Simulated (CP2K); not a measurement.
A user runs CP2K on SiC (P6_3mc, 16 atoms in the cell) and asks whether the run is sound. The aim is a self-consistent single point with DFT PBE, GPW, DZVP-MOLOPT-SR-GTH basis, GTH-PBE potentials (GTH_POTENTIALS).

Cell that was meant: a = 3.0772 Å, b = 3.0772 Å, c = 20.1256 Å, α = 90.00°, β = 90.00°, γ = 120.00°.

Part of the input:

```
    POTENTIAL_FILE_NAME GTH_POTENTIALS
    &QS
      METHOD GPW
      EPS_DEFAULT 1E-4
    &END QS
    &MGRID
      CUTOFF 400
```

The program printed (abridged):

```
 GLOBAL| Method name                                                        CP2K
   [... lines left out ...]
                        No outer SCF

 Extrapolation method: initial_guess

 Number of electrons:                                                         64
 Number of occupied orbitals:                                                 32
 Number of molecular orbitals:                                                43

 Number of orbital functions:                                                208
 Number of independent orbital functions:                                    208
 SCF WAVEFUNCTION OPTIMIZATION

  Step     Update method      Time    Convergence         Total energy    Change
     1 NoMix/Diag. 0.20E+00      -     1.45061114       -78.1070661005 -7.81E+01
     2 Broy./Diag. 0.20E+00      -     0.03683635       -73.6319031588  4.48E+00
     3 Broy./Diag. 0.20E+00      -     0.12292957       -75.5342982469 -1.90E+00
     4 Broy./Diag. 0.20E+00      -     0.00561325       -77.5855934116 -2.05E+00
     5 Broy./Diag. 0.20E+00      -     0.00375067       -77.1049497522  4.81E-01
     6 Broy./Diag. 0.20E+00      -     0.00028744       -77.1010598936  3.89E-03
   [... 9 lines left out ...]
    16 Broy./Diag. 0.20E+00      -     0.00000169       -77.2133625001  6.08E-06
    17 Broy./Diag. 0.20E+00      -     0.00000229       -77.2133761199 -1.36E-05
    18 Broy./Diag. 0.20E+00      -     0.00000125       -77.2133783594 -2.24E-06
    19 Broy./Diag. 0.20E+00      -     0.00000062       -77.2133709301  7.43E-06
  *** SCF run converged in    19 steps ***

  Overlap energy of the core charge distribution:               0.00000001994133
  Self energy of the core charge distribution:               -188.74400283924987
  Core Hamiltonian energy:                                     51.61880265435915
  Hartree energy:                                              84.29997292361834
  Exchange-correlation energy:                                -24.38814368881872

  Total energy:                                               -77.21337093014978

 ENERGY| Total FORCE_EVAL ( QS ) energy [hartree]            -77.213381013886163

 FORCES| Atomic forces [hartree/bohr]
 FORCES|   Atom     x               y               z               |f|
   [... lines left out ...]
 STRESS|                        x                   y                   z
 STRESS|      x       -2.22202753355E+05  -6.15672437507E-01   5.17705691451E-03
 STRESS|      y       -6.15672437507E-01  -2.22201730988E+05  -1.29160945198E-03
 STRESS|      z        5.17705691451E-03  -1.29160945198E-03  -1.76667070624E+05
 STRESS| 1/3 Trace                                            -2.07023851655E+05
```

**Question.** Is anything amiss in this input, and did it matter?

**Answer.** The run is not sound. The fault is a loose overall precision setting. This key sets the screening of integrals and grid mapping; loose values add noise to the density and the energy. To fix it, restore the tighter precision. The run converged in 19 iterations without an error; against the sound input the free energy goes down by 70.1 meV/atom, the pressure goes from 2.91 to -20.70 GPa, the largest force goes from 0.012 to 0.154 eV/Å and the gap on the mesh goes from 1.838 to 0.535 eV.

An input that runs soundly differs in these lines (not the only fix; some lines may just follow from the change or write a value another way):
```diff
-      EPS_DEFAULT 1E-4
+      EPS_DEFAULT 1E-10
```

With that input, the run converged in 19 iterations: free energy E − TS -2099.9613 eV; top of the valence band (on the code's own zero) 8.08 eV; gap on the k-point mesh 1.84 eV; pressure 2.91 GPa; largest force (vector length) 0.012 eV/Å (DFT PBE, GPW, DZVP-MOLOPT-SR-GTH basis, GTH-PBE potentials (GTH_POTENTIALS)).

On the sound input: the starting cell comes from a database of computed structures (which also holds hypothetical and non-ambient phases and stackings), without a prior relaxation at this level. Values carry the incompleteness of an atom-centred basis.
